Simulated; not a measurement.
**C interstitial in 4H silicon carbide**

All values below come from PBE, PAW (plane waves to 420 eV). A 3×2×1 supercell of 96 sites was used; the energies come from a 2×2×2 shifted sampling of its zone. Site at the start: void with 4Si nearest. Finite-size and sampling errors can reach tenths of an eV here. Spin–orbit coupling is left out. Each state is the lowest found from its start.

Formation energies E_f are those of the neutral cell. Chemical conditions: C-rich (Δμ(C) = 0.00 eV; only phases computed here count, gases as isolated molecules at 0 K); Si-rich (Δμ(C) = -0.41 eV; only phases computed here count, gases as isolated molecules at 0 K). Reference phases: C: graphite.

The name describes the start; the neighbours show where the atoms ended.

| charge | moment (μB) | largest move off a lattice site (Å) | neighbours of the last C atom of the defect at the end (Å) | E_f, C-rich (eV) | E_f, Si-rich (eV) | above the lowest state found here at the same charge (eV) |
|---|---|---|---|---|---|---|
| +2 | not spin-polarised | 0.56 | C 1.27, Si 1.87, Si 1.89 | – | – | 0.00 |
| +1 | 1.0 | 0.62 | C 1.31, Si 1.83, Si 1.83 | – | – | 0.00 |
| 0 | 0.0 | 0.51 | C 1.38, Si 1.73, Si 1.89 | 6.61 | 7.02 | 0.00 |
| 0 | not spin-polarised | 0.50 | C 1.38, Si 1.73, Si 1.90 | 6.67 | 7.08 | 0.06 |

Starting moments that weren't kept: charge 0 began with 2 μB and ended with 0.0. Both neutral rows are thus without a moment; they differ in geometry, the added C having bonded to a different lattice C atom in each.

Not the lowest form: the same atoms on another site or from another start ended lower, by 0.29 eV at charge 0.
